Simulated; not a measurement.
## Hypothetical rock salt PdGe: element substitutions

The reference is PdGe in the rock salt structure (space group Fm-3m, No. 225; a = 5.2148 Å; a hypothetical phase, not in the database extracts checked).

Each row replaces one element on all its sites; cell and atoms are relaxed.

All numbers come from PBE (PAW, no spin-orbit coupling), earlier PAW set.

| change | density | shortest interatomic distance |
|---|---|---|
| base | 8.39 g/cm³ | 2.607 Å |
| Pd → Cd | 6.66 g/cm³ | 2.846 Å |
| Ge → Zn | [?] | 2.542 Å |
| Ge → Sn | [?] | [?] |

Problem. Complete the table.

Solution. 
- Ge → Zn, density: 8.69 g/cm³
- Ge → Sn, density: 8.77 g/cm³
- Ge → Sn, shortest interatomic distance: 2.772 Å

Whether these cells are dynamically stable was not tested. As relaxed here, CdGe, ZnPd and SnPd are hypothetical phases, not in the database extracts checked. All final runs are without spin polarisation.
